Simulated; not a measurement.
Output of an unnamed-code run (abridged):

```
WARN dft: RAYON_NUM_THREADS=1 ignored (pool sized by the plan → 1); use --threads N
basis.fft_grid_basis auto: the FFT boxes are laid along the combinations [[1, 0, -1], [0, 1, -1], [0, 0, 1]] of the cell's own vectors, 2.703, 2.703 and 4.507 …
Pseudopotentials: kind: paw
Pseudopotential: Fe, paw, valence charge 16
Pseudopotential: Ir, paw, valence charge 17
Crystal: 2 atoms, lattice volume = 26.761 Å³
Basis set: ecut = 420 eV, 537 PW (Γ), FFT grids on a1−a3, a2−a3, a3, exchange–correlation on 40×40×64 points (8 copies of the dense FFT grid, shifted against one another)
Bands: 23, of which v1, the nominal top of the filled ones, is band 17 counted from 1 (16 counted from 0)
Symmetry: 6 space group operations
Space group: R3m (ITA 160), of the structure as read, at distance tolerance 3.0e-5 Å
Magnetic group: BNS 160.65 (UNI 1295), of the structure as read, at distance tolerance 3.0e-5 Å
k-points: 116 of 1000 (time reversal used)
PAW frozen core: Fe, regenerated for the run's functional, and the local potential with it
PAW frozen core: Ir, regenerated for the run's functional, and the local potential with it
Initial density: superposition of atomic densities (chi_scale 0.1, normalization cell)
Starting moments: Σ|m| = 5 μB on 2 of 2 sites
Initial wavefunctions: pseudopotential atomic-orbital guess
Eigensolver: davidson
Functional: x = pbesol(κ = 0.804, μ = 0.12345679012345678), c = pbesol(β = 0.046)
SCF iter   1: F=—  HF=-16248.286531 eV  |F-HF|=—  |Δ(HF+E_count)|=         —  Δρ=1.33e-1 (↑1.33e-1 ↓7.03e-2)  dr2=1.48e0  dr2_m=2.35e0  M=2.566 μB ∫|m|=2.628 μB  β_m=0.30  ethr=3.10e-3  ⟨swp⟩=4.3  Hψ=19782  notcnv=0
Mixer restart at iter 1: flushing history
all-band conjugate gradients solve this SCF's bands
preconditioner: auto → none
SCF iter   2: F=—  HF=-16247.597499 eV  |F-HF|=—  |Δ(HF+E_count)|=   6.89e-1  Δρ=7.07e-2 (↑7.07e-2 ↓5.20e-2)  dr2=4.75e-1  dr2_m=8.45e-1  M=2.687 μB ∫|m|=2.751 μB  β_m=0.49  ethr=3.10e-3  ⟨swp⟩=2.0  Hψ=8259  notcnv=0  defer=347
SCF iter   3: F=—  HF=-16247.885072 eV  |F-HF|=—  |Δ(HF+E_count)|=   2.88e-1  Δρ=4.93e-2 (↑4.93e-2 ↓1.94e-2)  dr2=1.19e0  dr2_m=1.12e-1  M=2.675 μB ∫|m|=2.755 μB  β_m=0.37  ethr=1.44e-3  ⟨swp⟩=3.4  Hψ=10174  notcnv=0  defer=354
SCF iter   4: F=—  HF=-16247.741396 eV  |F-HF|=—  |Δ(HF+E_count)|=   1.44e-1  Δρ=1.30e-2 (↑9.03e-3 ↓1.30e-2)  dr2=7.38e-3  dr2_m=2.80e-2  M=2.668 μB ∫|m|=2.755 μB  β_m=0.48  ethr=1.44e-3  ⟨swp⟩=2.3  Hψ=9366  notcnv=0  defer=344
SCF iter   5: F=—  HF=-16247.826143 eV  |F-HF|=—  |Δ(HF+E_count)|=   8.47e-2  Δρ=3.42e-3 (↑1.76e-3 ↓3.42e-3)  dr2=3.23e-3  dr2_m=1.07e-3  M=2.601 μB ∫|m|=2.702 μB  β_m=0.66  ethr=2.24e-5  ⟨swp⟩=2.0  Hψ=11352  notcnv=0  defer=339
SCF iter   6: F=—  HF=-16247.829303 eV  |F-HF|=—  |Δ(HF+E_count)|=   3.16e-3  Δρ=2.63e-3 (↑8.94e-4 ↓2.63e-3)  dr2=3.33e-3  dr2_m=5.22e-4  M=2.596 μB ∫|m|=2.696 μB  β_m=0.58  ethr=9.77e-6  ⟨swp⟩=2.0  Hψ=7266  notcnv=0  defer=339
SCF iter   7: F=—  HF=-16247.829145 eV  |F-HF|=—  |Δ(HF+E_count)|=   1.58e-4  Δρ=1.13e-3 (↑9.92e-4 ↓1.13e-3)  dr2=7.82e-5  dr2_m=2.70e-4  M=2.590 μB ∫|m|=2.690 μB  β_m=0.57  ethr=9.77e-6  ⟨swp⟩=2.0  Hψ=7186  notcnv=0  defer=339
SCF iter   8: F=—  HF=-16247.829019 eV  |F-HF|=—  |Δ(HF+E_count)|=   1.27e-4  Δρ=5.30e-4 (↑5.30e-4 ↓1.64e-4)  dr2=8.48e-5  dr2_m=1.10e-5  M=2.585 μB ∫|m|=2.685 μB  β_m=0.68  ethr=2.37e-7  ⟨swp⟩=2.0  Hψ=8067  notcnv=0  defer=339
SCF iter   9: F=—  HF=-16247.829122 eV  |F-HF|=—  |Δ(HF+E_count)|=   1.04e-4  Δρ=7.99e-5 (↑7.99e-5 ↓6.52e-5)  dr2=5.11e-7  dr2_m=1.21e-6  M=2.588 μB ∫|m|=2.687 μB  β_m=0.80  ethr=2.37e-7  ⟨swp⟩=2.1  Hψ=7890  notcnv=0  defer=339
SCF iter  10: F=—  HF=-16247.829123 eV  |F-HF|=—  |Δ(HF+E_count)|=   3.86e-7  Δρ=2.08e-5 (↑2.08e-5 ↓7.12e-6)  dr2=1.58e-7  dr2_m=1.90e-8  M=2.587 μB ∫|m|=2.687 μB  β_m=0.74  ethr=1.55e-9  ⟨swp⟩=2.1  Hψ=8709  notcnv=0  defer=339
SCF iter  11: F=—  HF=-16247.829123 eV  |F-HF|=—  |Δ(HF+E_count)|=   3.20e-8  Δρ=6.91e-6 (↑5.45e-6 ↓6.91e-6)  dr2=3.20e-8  dr2_m=2.28e-9  M=2.587 μB ∫|m|=2.687 μB  β_m=0.71  ethr=4.77e-10  ⟨swp⟩=2.2  Hψ=7734  notcnv=0  defer=339
SCF iter  12: F=-16247.829123 eV  HF=-16247.829123 eV  |F-HF|=6.31e-8  |Δ(HF+E_count)|=   3.55e-8  Δρ=9.35e-6 (↑3.94e-6 ↓9.35e-6)  dr2=6.57e-8  dr2_m=2.35e-9  M=2.587 μB ∫|m|=2.687 μB  ethr=9.70e-11  ⟨swp⟩=5.5  Hψ=18753  notcnv=0
SCF 1 converged in 12 iterations: F = -16247.829123 eV  dr2 = 6.57e-8
SCF converged after 12 iterations
Magnetization: 2.5873 μB (17.7937 up, 15.2063 down)
Absolute magnetization: 2.6874 μB (∫|ρ↑−ρ↓|, with the PAW one-centre terms)
Spin contamination: 0.0923 ħ² per cell (⟨S²⟩ above its minimum at these occupations)
Per-site moments (μB) at R_I (Å): [(2.4576704194363734, 1.0674981514537016), (0.14695550918613326, 1.0674981514537016)]
Free energy (F): -16247.829123 eV
Harris-Foulkes:  -16247.829123 eV  (|F-HF|=6.31e-8)
Internal energy: -16247.816869 eV  (E = F + TS)
E sigma→0 (E₀):  -16247.822996 eV
Entropy (-TS):   -0.012254 eV (-6.127 meV/atom)
Fermi energy:    21.145809 eV
--- Per-component energies (eV) ---
  E_band       = -327.652758
  E_kinetic    = 969.700004
  E_local      = -3269.164567  (includes V_loc(G=0)·N_el)
  E_nonlocal   = 297.683521
  E_hartree    = 1327.997233
  E_xc         = -382.351189
  E_vxc        = -449.448008  (∫ρ·V_xc dr)
  E_paw        = -10424.044492  (= ΣΔE_a)
  E_vpaw       = -532.426596  (= ΣTr[D̂ρ^β])
  E_aug_tail   = 0.000925  (compensation charges beyond the density's cutoff)
  E_ewald      = -4768.082789
  E_core_change = 0.444486  (= ΣΔE_core)
  E_smearing   = -0.012254  (= −TS)
  E_closure    = -0.000000  (closes the sum)
  Σ components = -16247.829123   (vs F -16247.829123, Δ=0.00e0)
--- Forces (eV/Å), atoms counted from 1 ---
  atom   1  Fe    -0.00000000    -0.00000002    -0.40410468
  atom   2  Ir     0.00000000     0.00000002     0.40412545
  max |Σ_I F_I| component: 2.08e-5 eV/Å
--- Stress (GPa, compression-positive) ---
      -13.369606       0.000000       0.000000
        0.000000     -13.369606       0.000000
        0.000000       0.000000      -7.598108
  P = ⅓ Tr σ = -11.4458 GPa (-114.458 kbar)
  The stress holds the Pulay correction. Without it, at fixed plane waves, as pw.x and ABINIT print it: P = -11.5176 GPa
--- Band table (eV; the first three rows and the last of 232) ---
  k-point 0 ↑: bands = ["-71.3424", "-67.0023", "-33.2583", "-33.0567", "-33.0567", "-28.1030", "-27.9213", "-27.9213", "11.2684", "14.7395", "17.5748", "17.5748", "18.3448", "18.3448", "18.5632", "19.7028", "19.7028", "21.1112", "21.6448", [...]
  k-point 1 ↑: bands = ["-71.3379", "-67.0004", "-33.2553", "-33.0712", "-33.0602", "-28.0964", "-27.9832", "-27.9361", "11.6570", "15.0098", "17.3503", "17.8291", "18.1391", "18.4483", "18.6510", "19.4939", "19.7703", "19.8288", "21.5156", [...]
  k-point 2 ↑: bands = ["-71.3262", "-66.9956", "-33.2476", "-33.1092", "-33.0696", "-28.1435", "-28.0791", "-27.9749", "12.7098", "15.6603", "16.9316", "17.5148", "18.3929", "18.6950", "18.7766", "18.7839", "19.4356", "20.0780", "21.1810", [...]
  k-point 115 ↓: bands = ["-71.2496", "-64.1958", "-30.5521", "-30.2813", "-30.2813", "-28.0164", "-27.8053", "-27.8053", "12.5907", "15.2507", "17.5553", "18.1250", "18.1250", "20.1864", "20.7329", "20.7329", "21.1091", "21.1091", "21.9765", [...]
```

The structure:

```xyz
2
Lattice="1.3516 0.7804 4.2285 -1.3516 0.7804 4.2285 0.0000 -1.5607 4.2285" Properties=species:S:1:pos:R:3 pbc="T T T"
Fe     0.0000     0.0000     0.0500
Ir     0.0000     0.0000     6.3428
```
Moments meant for the start (each program seeds them in its own way; μB, in the order of the atoms Fe Ir): 4.0 1.0.

**Question.** What input produced this log?

**Answer.** Other spellings and defaults could give the same log, and not every line can be read from it. The input that was run (DFT, PBEsol, plane waves, default PAW files made with PBE):

Unnamed-code input:
```yaml
crystal:
  lattice:
    - [1.351633, 0.780366, 4.228528]
    - [-1.351633, 0.780366, 4.228528]
    - [0.000000, -1.560731, 4.228528]
  atoms:
    - { symbol: Fe, position: [0.003941, 0.003941, 0.003941], spin: 4.0 }
    - { symbol: Ir, position: [0.500000, 0.500000, 0.500000], spin: 1.0 }
basis:
  ecutwfc: 420.0
kpoints:
  mp_grid: { grid: [10, 10, 10] }
hamiltonian:
  xc: pbesol
  pseudopotentials: { kind: paw }
magnetization:
  spin_polarized: true
scf:
  occupations: { method: gaussian, width: 0.1 }
output:
  forces: true
  eigenvalues: true
  stress: true
```

The starting cell comes from a database of computed structures (which also holds hypothetical and non-ambient phases and stackings), without a prior relaxation at this level. Its lattice was rescaled by up to half a per cent. One atom was moved a little off its site on purpose. Spin-orbit coupling is off. With one magnetic atom in the cell only a parallel order is possible. With a pressure of about -11 GPa the cell is away from its equilibrium volume at this level. The unnamed code's pressure includes its estimate of the finite-basis (Pulay) stress.

The unnamed code is an electronic-structure program.
